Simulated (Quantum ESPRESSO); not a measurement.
Variants of one calculation on Na2MoO4 (Fd-3m, 14 atoms in the cell)

```
CELL_PARAMETERS angstrom
      0.00000     4.55444     4.55444
      4.55444     0.00000     4.55444
      4.55444     4.55444     0.00000
ATOMIC_POSITIONS crystal
  O  0.88771 0.88771 0.88771
  O  0.91313 0.36229 0.36229
  O  0.88771 0.88771 0.33687
  O  0.36229 0.91313 0.36229
  O  0.33687 0.88771 0.88771
  O  0.36229 0.36229 0.36229
  O  0.88771 0.33687 0.88771
  O  0.36229 0.36229 0.91313
  Mo 0.00000 0.00000 0.00000
  Mo 0.25000 0.25000 0.25000
  Na 0.62500 0.62500 0.62500
  Na 0.12500 0.62500 0.62500
  Na 0.62500 0.62500 0.12500
  Na 0.62500 0.12500 0.62500
```

Base run A: LDA (PZ), GBRV 1.5 ultrasoft (LDA) pseudopotentials in Quantum ESPRESSO 7.5, self-consistent single point.

Its settings: ecutwfc = 40 Ry; ecutrho = 320 Ry; occupations = smearing; smearing = fermi-dirac; degauss = 0.0036749 Ry; potentials = {O: o_lda_v1.2.uspp.F.UPF, Mo: mo_lda_v1.uspp.F.UPF, Na: na_lda_v1.5.uspp.F.UPF}; K_POINTS = automatic 4 4 4 1 1 1; conv_thr = 1e-10 Ry; mixing_beta = 0.4.

The starting cell comes from a database of published, mostly measured structures (it also holds non-ambient and calculated ones), without a prior relaxation at this level. In the base run, with a pressure of about -3 GPa the cell is away from its equilibrium volume at this level. The shifted mesh does not hold Γ, so a gap read on it misses any band edge there. In run D most of the energy rise and of the negative pressure is an artefact of the too low cutoff (incomplete basis, Pulay stress), not the effect of the stretched lattice.

ΔF is the free energy per atom less that of run A. A dash stands where there is no value to compare (another energy zero or no entropy term, no result, no spin, no clean gap, or a mesh too coarse for one). Absolute energies have different zeros for different potentials, functionals, Hubbard and dispersion terms and are not compared across them.

Run A gave: pressure (GPa) -3.18; largest force (eV/Å) 0.059; gap on the mesh (eV) 4.484; k-points 10.

Runs:
- B: pseudopotentials: {O: o_lda_v1.2.uspp.F.UPF, Mo: mo_lda_v1.uspp.F.UPF, Na: na_lda_v1.5.uspp.F.UPF} → {O: o_pbesol_v1.2.uspp.F.UPF, Mo: mo_pbesol_v1.uspp.F.UPF, Na: na_pbesol_v1.5.uspp.F.UPF} [PBEsol]
- C: nosym: default → true
- D: lattice scaled by 1.03; ecutwfc: 40 Ry → 24 Ry; ecutrho: 320 Ry → 192 Ry
- E: nbnd: default → 88
- F: HUBBARD: default → ortho-atomic; U Mo-4d 8 eV [LDA (PZ)+U]
- G: mixing_ndim: default → 2
- H: pseudopotentials: {O: o_lda_v1.2.uspp.F.UPF, Mo: mo_lda_v1.uspp.F.UPF, Na: na_lda_v1.5.uspp.F.UPF} → {O: o_pbe_v1.2.uspp.F.UPF, Mo: mo_pbe_v1.uspp.F.UPF, Na: na_pbe_v1.5.uspp.F.UPF}; input_dft: default → rvv10 [rVV10]

Task: What does run B change against A?

Result: The pressure goes from -3.18 to 0.55 GPa, the largest force goes from 0.059 to 0.186 eV/Å and the gap on the mesh goes from 4.484 to 4.515 eV.

Task: What does run H change against A?

Result: The pressure goes from -3.18 to 4.16 GPa, the largest force goes from 0.059 to 1.105 eV/Å and the gap on the mesh moves little (4.484 to 4.492 eV).

```json
[
 {"run": "A", "ΔF (meV/atom)": "0.00", "pressure (GPa)": "-3.18", "largest force (eV/Å)": "0.059", "gap on the mesh (eV)": "4.484", "k-points": "10"},
 {"run": "B", "ΔF (meV/atom)": "–", "pressure (GPa)": "0.55", "largest force (eV/Å)": "0.186", "gap on the mesh (eV)": "4.515", "k-points": "10"},
 {"run": "C", "ΔF (meV/atom)": "0.00", "pressure (GPa)": "-3.18", "largest force (eV/Å)": "0.059", "gap on the mesh (eV)": "4.484", "k-points": "32"},
 {"run": "D", "ΔF (meV/atom)": "977.7", "pressure (GPa)": "-64.58", "largest force (eV/Å)": "1.759", "gap on the mesh (eV)": "3.940", "k-points": "10"},
 {"run": "E", "ΔF (meV/atom)": "0.00", "pressure (GPa)": "-3.18", "largest force (eV/Å)": "0.059", "gap on the mesh (eV)": "4.484", "k-points": "10"},
 {"run": "F", "ΔF (meV/atom)": "–", "pressure (GPa)": "-2.67", "largest force (eV/Å)": "0.166", "gap on the mesh (eV)": "4.604", "k-points": "10"},
 {"run": "G", "ΔF (meV/atom)": "0.00", "pressure (GPa)": "-3.18", "largest force (eV/Å)": "0.059", "gap on the mesh (eV)": "4.484", "k-points": "10"},
 {"run": "H", "ΔF (meV/atom)": "–", "pressure (GPa)": "4.16", "largest force (eV/Å)": "1.105", "gap on the mesh (eV)": "4.492", "k-points": "10"}
]
```
